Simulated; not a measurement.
Structure of amorphous In16Sb4O34 (periodic cell):

```xyz
54
Lattice="9.0972 0.0000 0.0000 0.0000 9.0972 0.0000 0.0000 0.0000 9.0972" Properties=species:S:1:pos:R:3 pbc="T T T"
In     7.5520     4.8766     6.1119
In     5.9168     2.0225     6.8359
In     3.2634     5.8793     2.3078
In     7.6454     0.7051     1.0554
In     3.4152     2.9211     1.0346
In     0.6484     4.9087     8.8376
In     1.8927     0.1268     7.8882
In     2.2068     7.0701     5.2161
In     0.0264     0.4754     5.1050
In     1.4576     8.8364     2.0607
In     6.3824     2.2862     3.4281
In     7.3426     7.8480     7.2997
In     5.7295     7.7487     3.9579
In     6.4458     4.8107     0.7485
In     0.4600     3.4179     2.9556
In     4.6073     5.8148     7.3910
Sb     4.6877     8.5541     0.2258
Sb     8.3849     6.4757     2.8900
Sb     2.0498     3.3819     6.4943
Sb     3.3450     1.7188     4.1477
O      0.2178     3.9692     6.9110
O      3.6331     1.1224     8.9849
O      1.2887     1.5668     6.5296
O      4.3547     4.8400     0.7966
O      8.4830     4.9044     1.4422
O      3.8283     2.4082     6.0554
O      5.0820     0.7079     4.4226
O      8.2526     6.0949     7.9175
O      6.1281     6.5697     5.9890
O      5.7862     6.9245     8.8600
O      6.4579     6.0869     2.6528
O      8.6540     7.8573     1.4926
O      0.7885     7.9642     6.4689
O      2.1751     0.0907     4.3609
O      2.2877     1.6691     2.3923
O      6.7109     3.1513     5.2590
O      7.8809     7.8814     4.1976
O      5.7306     8.9559     1.8924
O      1.2985     6.8613     3.2119
O      6.8055     2.6681     1.3965
O      6.0237     4.0997     7.7460
O      3.9410     6.6513     4.1035
O      4.4024     3.0183     3.0860
O      2.7906     5.2967     6.4008
O      3.1364     7.7517     1.2479
O      0.5802     0.7888     0.3226
O      2.2954     3.5846     8.4142
O      6.2360     0.4642     8.4253
O      8.6853     4.9938     4.1921
O      7.3959     0.5416     6.2343
O      1.8710     4.4049     1.7303
O      8.5371     1.5723     3.2745
O      3.6452     7.9279     7.6263
O      1.9434     3.2069     4.5114
```

All values below come from PBE, scalar-relativistic without spin-orbit coupling (plane waves to 420 eV, PAW). The formal charges balance with In³⁺, Sb⁵⁺ and O²⁻.

A CHGNet melt-quench gave the starting glass, which DFT then relaxed. O atoms were pushed apart under 1.9 Å during the dynamics, to hinder bonds among them. The hot cell started wider than the set density and was brought back towards it in steps. It is the lowest in DFT energy of 2 quenches. It is a model cell: composition and starting density were chosen by hand, and all elements were melted together. No dispersion term was used. Its density started from a set value of 6.16 and ended at 6.33 g/cm³. The simulated quench (nominally 230 K/ps over its main leg) is rapid and tends to freeze in more defects than a deposited or slowly cooled glass has. A cell of this size samples the disorder only roughly. The volume was free in the relaxation, at fixed shape. Stress components on the final sampling reach 2.6 GPa. On a 2×2×2 Γ-centred mesh force components of up to 0.18 eV/Å stay, since the relaxation ran on the zone centre alone.

Neighbours within In-In 3.12 Å, In-Sb 3.09 Å, In-O 2.76 Å, Sb-Sb 3.25 Å, Sb-O 2.46 Å, O-O 1.58 Å count as bonded. Two cations that share two anions don't count as bonded, nor two that share one unless they lie closer than In-In 3.04 Å, In-Sb 3.01 Å, Sb-Sb 2.97 Å.

Task: Give the coordination numbers, mean bond lengths and angles.

Result: 
```yaml
Mean coordination of In by anions: 5.62 (6 with 5, 10 with 6)
Mean coordination of Sb by anions: 6.00 (4 with 6)
Mean coordination of O: 3.35 (22 with 3, 12 with 4)
Mean In-O bond: 2.227 Å (spread 0.126 Å, 90 counted)
Mean Sb-O bond: 2.025 Å (spread 0.047 Å, 24 counted)
Bond angle at In: mean 104.0°, spread 29.1°
Bond angle at Sb: mean 105.7°, spread 31.9°
Bond angle at O: mean 112.6°, spread 16.5°
```

Task: List the pairs of like atoms that count as bonded by the rules above.

Result: There are none by these rules.
